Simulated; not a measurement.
The parent structure is FeSi (space group P2_13, No. 198; non-magnetic).

```yaml
crystal:
  lattice:
    - [4.44801, 0.00000, 0.00000]
    - [0.00000, 4.44801, 0.00000]
    - [0.00000, 0.00000, 4.44801]
  atoms:
    - { symbol: Fe, position: [0.13618, 0.13618, 0.13618] }
    - { symbol: Fe, position: [0.63618, 0.36382, 0.86382] }
    - { symbol: Fe, position: [0.86382, 0.63618, 0.36382] }
    - { symbol: Fe, position: [0.36382, 0.86382, 0.63618] }
    - { symbol: Si, position: [0.84091, 0.84091, 0.84091] }
    - { symbol: Si, position: [0.34091, 0.65909, 0.15909] }
    - { symbol: Si, position: [0.15909, 0.34091, 0.65909] }
    - { symbol: Si, position: [0.65909, 0.15909, 0.34091] }
```

Cartesian axes are those of the cell as printed.

Calculations: PBE (PAW; 420 eV plane waves; no spin-orbit coupling).

For the base:

```
Item               Result
---------------  --------
Volume per atom  11.00 Å³
Pressure          0.0 GPa
```

One thing is altered: biaxial strain +3.65 %, plane normal [110], relaxed out of plane (Cartesian); in-plane vectors clamped, the third vector and the atoms free.

Task: Predict the new volume per atom.

Result: The volume per atom grows by 0.58 Å³ to 11.58 Å³.

Task: What happens to the energy relative to the base?

Result: The energy rises by 38 meV/atom.

Task: How does this affect the pressure?

Result: The pressure (mean of the normal stresses, compression positive) goes from zero to -9.4 GPa.

No phonon test of stability was made. Seeded moments were not kept for the base. All final runs are without spin polarisation. Gaps under 0.05 eV, about the width of the smearing, are given as zero.
